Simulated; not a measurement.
A self-consistent single point of Na (P6_3/mmc, 4 atoms in the cell) with the unnamed code.

Method: RPBE, default PAW files made with PBE (plane waves; the unnamed code).

```yaml
crystal:
  lattice:
    - [3.78734, 0.00000, 0.00000]
    - [-1.89367, 3.27993, 0.00000]
    - [0.00000, 0.00000, 12.18577]
  atoms:
    - { symbol: Na, position: [0.00000, 0.00000, 0.00000] }
    - { symbol: Na, position: [0.00000, 0.00000, 0.50000] }
    - { symbol: Na, position: [0.33333, 0.66667, 0.25000] }
    - { symbol: Na, position: [0.66667, 0.33333, 0.75000] }
```

Reference input (self-consistent single point, DFT, RPBE, plane waves, default PAW files made with PBE): basis.ecutwfc = 420 eV; kpoints.mp_grid.grid = 8 8 3; hamiltonian.xc = rpbe; hamiltonian.pseudopotentials = {kind: paw} (the program's default PAW files); scf.occupations.method = methfessel_paxton; scf.occupations.width = 0.272 eV. This run's input differs from it in these lines:

Unnamed-code input:
```diff
@@ -11,3 +11,3 @@
 basis:
-  ecutwfc: 420.0
+  ecutwfc: 840.0
 kpoints:
```

Output (repeated stretches shortened):

```
SCF iter   1: F=—  HF=-5956.416901 eV  |F-HF|=—  |Δ(HF+E_count)|=         —  Δρ=2.16e-3  dr2=3.39e-3  ethr=1.77e-3  ⟨swp⟩=4.6  Hψ=1613  notcnv=0
all-band conjugate gradients solve this SCF's bands
preconditioner: auto → Resta (q_TF=auto, 2.148 Å⁻¹)
SCF iter   2: F=—  HF=-5956.414860 eV  |F-HF|=—  |Δ(HF+E_count)|=   2.04e-3  S|Δr|=    0.00e0  Δρ=5.17e-4  dr2=3.20e-4  ethr=9.42e-6  ⟨swp⟩=2.0  Hψ=963  notcnv=0
SCF iter   3: F=—  HF=-5956.415214 eV  |F-HF|=—  |Δ(HF+E_count)|=   3.54e-4  S|Δr|=    0.00e0  Δρ=2.74e-4  dr2=1.08e-4  ethr=8.89e-7  ⟨swp⟩=1.6  Hψ=460  notcnv=0
SCF iter   4: F=—  HF=-5956.415331 eV  |F-HF|=—  |Δ(HF+E_count)|=   1.18e-4  S|Δr|=    0.00e0  Δρ=3.53e-5  dr2=3.07e-6  ethr=2.99e-7  ⟨swp⟩=1.8  Hψ=483  notcnv=0
SCF iter   5: F=—  HF=-5956.415348 eV  |F-HF|=—  |Δ(HF+E_count)|=   1.67e-5  S|Δr|=    0.00e0  Δρ=5.55e-6  dr2=2.71e-8  ethr=2.78e-10  ⟨swp⟩=3.8  Hψ=2147  notcnv=0
SCF iter   6: F=-5956.415348 eV  HF=-5956.415348 eV  |F-HF|=3.20e-9  |Δ(HF+E_count)|=   2.37e-8  S|Δr|=    0.00e0  Δρ=2.49e-6  dr2=4.83e-9  ethr=7.54e-11  ⟨swp⟩=2.0  Hψ=1628  notcnv=0
SCF 1 converged in 6 iterations: F = -5956.415348 eV  dr2 = 4.83e-9
Stability not checked (fill_not_monotonic)
Free energy (F): -5956.415348 eV
Internal energy: -5956.417774 eV  (E = F + TS)
E sigma→0 (E₀):  -5956.415955 eV
Entropy (-TS):   0.002426 eV (0.607 meV/atom)
Fermi energy:    1.740997 eV
--- Forces (eV/Å), atoms counted from 1 ---
  atom   1  Na    -0.00000000    -0.00000000    -0.00000000
   [... zero for the other atoms too ...]
--- Stress (GPa, compression-positive) ---
        0.379903      -0.000000       0.000000
       -0.000000       0.379903       0.000000
        0.000000       0.000000       0.243392
  P = ⅓ Tr σ = 0.3344 GPa (3.344 kbar)
  The stress holds the Pulay correction. Without it, at fixed plane waves, as pw.x and ABINIT print it: P = 0.3337 GPa
```

The run converged in 6 iterations. Against the reference run the free energy goes down by 1.2 meV/atom and the pressure stays at 0.33 GPa.

The starting cell was generated: these elements placed on a structure prototype, without a prior relaxation; it need not be a known phase or ordering of this composition. The unnamed code's pressure includes its estimate of the finite-basis (Pulay) stress.
